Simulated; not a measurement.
A structure of bcc Ta (0 0 1) on rutile TiO2 (0 0 1) (film strained to the substrate, started from cuts of the bulks and a machine-learned relaxation; slabs Ti10O20 and Ta12, which can lie off the formulas) off equilibrium:

```
CELL_PARAMETERS angstrom
      4.64350     0.00000     0.01282
      0.00000     4.64350    -0.06484
      0.07830     0.38685    25.92681
ATOMIC_POSITIONS crystal
  Ti 0.97295 0.96254 0.09275
  Ti 0.47717 0.45845 0.04705
  O  0.26327 0.67307 0.09456
  O  0.75639 0.76757 0.03470
  O  0.17202 0.17875 0.03461
  O  0.67881 0.25988 0.09602
  Ti 0.97403 0.96343 0.20754
  Ti 0.46987 0.46668 0.15669
  O  0.27109 0.66382 0.21019
  O  0.77152 0.76815 0.15133
  O  0.16891 0.16427 0.15128
  O  0.66578 0.26979 0.21038
  Ti 0.97448 0.95704 0.32221
  Ti 0.47510 0.46013 0.26998
  O  0.27012 0.66056 0.32496
  O  0.77065 0.76912 0.26695
  O  0.16417 0.16177 0.26702
  O  0.66305 0.26804 0.32528
  Ti 0.96001 0.96665 0.43565
  Ti 0.46758 0.46198 0.38480
  O  0.26303 0.66196 0.44066
  O  0.76746 0.76654 0.38179
  O  0.16179 0.16106 0.38177
  O  0.65985 0.26451 0.44078
  Ti 0.95012 0.96791 0.54498
  Ti 0.45093 0.47084 0.49985
  O  0.24706 0.67345 0.55783
  O  0.75238 0.75431 0.49666
  O  0.16718 0.16968 0.49700
  O  0.66023 0.25972 0.55752
  Ta 0.67231 0.74822 0.70012
  Ta 0.17017 0.24570 0.70014
  Ta 0.67538 0.24538 0.63514
  Ta 0.18583 0.73539 0.63483
  Ta 0.66564 0.75127 0.82947
  Ta 0.16399 0.25057 0.82950
  Ta 0.66617 0.24973 0.76364
  Ta 0.16747 0.74856 0.76388
  Ta 0.67463 0.75403 0.95833
  Ta 0.16353 0.24352 0.95757
  Ta 0.66245 0.25225 0.89306
  Ta 0.16541 0.75013 0.89298
```

Method: PBE (plane waves to 420 eV, PAW). Spin–orbit coupling is left out; the runs are not spin-polarised. Its k-point mesh 6×6×1, Fermi–Dirac width 0.05 eV.

Question: What forces act on the atoms (eV/Å, in the order given), and what is the pressure?

Answer: 
```json
[
 {"atom": "Ti1", "Fx": "-0.143", "Fy": "0.039", "Fz": "0.332"},
 {"atom": "Ti2", "Fx": "-0.329", "Fy": "0.091", "Fz": "0.854"},
 {"atom": "O3", "Fx": "0.553", "Fy": "-0.537", "Fz": "-0.137"},
 {"atom": "O4", "Fx": "-0.300", "Fy": "-0.238", "Fz": "-0.648"},
 {"atom": "O5", "Fx": "0.193", "Fy": "0.297", "Fz": "-0.668"},
 {"atom": "O6", "Fx": "-0.159", "Fy": "0.206", "Fz": "0.064"},
 {"atom": "Ti7", "Fx": "-0.061", "Fy": "0.050", "Fz": "0.331"},
 {"atom": "Ti8", "Fx": "-0.018", "Fy": "0.034", "Fz": "0.763"},
 {"atom": "O9", "Fx": "0.124", "Fy": "-0.143", "Fz": "-0.203"},
 {"atom": "O10", "Fx": "0.149", "Fy": "0.160", "Fz": "-0.135"},
 {"atom": "O11", "Fx": "-0.156", "Fy": "-0.144", "Fz": "-0.152"},
 {"atom": "O12", "Fx": "-0.081", "Fy": "0.064", "Fz": "-0.282"},
 {"atom": "Ti13", "Fx": "-0.057", "Fy": "0.066", "Fz": "-0.227"},
 {"atom": "Ti14", "Fx": "-0.005", "Fy": "-0.002", "Fz": "0.324"},
 {"atom": "O15", "Fx": "0.107", "Fy": "-0.107", "Fz": "0.079"},
 {"atom": "O16", "Fx": "0.139", "Fy": "0.089", "Fz": "-0.072"},
 {"atom": "O17", "Fx": "-0.093", "Fy": "-0.133", "Fz": "-0.098"},
 {"atom": "O18", "Fx": "-0.131", "Fy": "0.128", "Fz": "0.039"},
 {"atom": "Ti19", "Fx": "0.006", "Fy": "-0.002", "Fz": "-0.873"},
 {"atom": "Ti20", "Fx": "0.013", "Fy": "-0.044", "Fz": "-0.290"},
 {"atom": "O21", "Fx": "0.174", "Fy": "-0.167", "Fz": "0.166"},
 {"atom": "O22", "Fx": "0.092", "Fy": "0.114", "Fz": "0.242"},
 {"atom": "O23", "Fx": "-0.129", "Fy": "-0.110", "Fz": "0.253"},
 {"atom": "O24", "Fx": "-0.178", "Fy": "0.192", "Fz": "0.171"},
 {"atom": "Ti25", "Fx": "-0.096", "Fy": "0.136", "Fz": "-0.886"},
 {"atom": "Ti26", "Fx": "-0.137", "Fy": "0.125", "Fz": "-0.346"},
 {"atom": "O27", "Fx": "-0.252", "Fy": "0.267", "Fz": "0.708"},
 {"atom": "O28", "Fx": "0.344", "Fy": "0.326", "Fz": "0.048"},
 {"atom": "O29", "Fx": "-0.340", "Fy": "-0.353", "Fz": "0.055"},
 {"atom": "O30", "Fx": "0.231", "Fy": "-0.213", "Fz": "0.692"},
 {"atom": "Ta31", "Fx": "0.062", "Fy": "-0.077", "Fz": "-0.592"},
 {"atom": "Ta32", "Fx": "0.065", "Fy": "-0.038", "Fz": "-0.573"},
 {"atom": "Ta33", "Fx": "0.267", "Fy": "-0.281", "Fz": "0.214"},
 {"atom": "Ta34", "Fx": "-0.154", "Fy": "0.147", "Fz": "0.523"},
 {"atom": "Ta35", "Fx": "0.026", "Fy": "0.047", "Fz": "-0.051"},
 {"atom": "Ta36", "Fx": "-0.036", "Fy": "-0.062", "Fz": "-0.016"},
 {"atom": "Ta37", "Fx": "0.002", "Fy": "0.025", "Fz": "0.006"},
 {"atom": "Ta38", "Fx": "0.062", "Fy": "-0.027", "Fz": "-0.001"},
 {"atom": "Ta39", "Fx": "-0.160", "Fy": "-0.162", "Fz": "-0.603"},
 {"atom": "Ta40", "Fx": "0.318", "Fy": "0.265", "Fz": "-0.225"},
 {"atom": "Ta41", "Fx": "0.069", "Fy": "-0.024", "Fz": "0.657"},
 {"atom": "Ta42", "Fx": "0.018", "Fy": "-0.005", "Fz": "0.555"}
]
```

Pressure: 0.30 GPa.
